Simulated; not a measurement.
A one-dimensional Ba body, 2 atoms a period, stretched and compressed along its axis from its relaxed period of 4.487 Å, atoms relaxed at each length.

```
CELL_PARAMETERS angstrom
     14.00000     0.00000     0.00000
      0.00000    11.00000     0.00000
      0.00000     0.00000     4.48712
ATOMIC_POSITIONS crystal
  Ba 0.36545 0.50000 0.00000
  Ba 0.63455 0.50000 0.50000
```

The numbers are results of PBE (plane waves to 420 eV, PAW), not measurements. Mesh 1×1×50. No spin polarisation. Isolated but for its images some 11 Å away. A hypothetical model. Only distortions within the start's symmetry and period were free. Pairing along the axis, which can change the gap, is among the distortions not tried. Buckling under compression is shut out by symmetry and the short period. Energies are free energies at a Fermi–Dirac width of 0.02 eV, from the unstrained cell.

```tsv
strain (%)	energy (meV a period)	axial force (nN)	PBE gap (eV)
-3.0	+9	-0.21	0.07
-1.5	+2	-0.10	0.08
0.0	0	0.00	0.10
+1.5	+2	+0.10	0.12
+3.0	+8	+0.19	0.13
```

The slope of the force at zero strain is 6.7 nN.
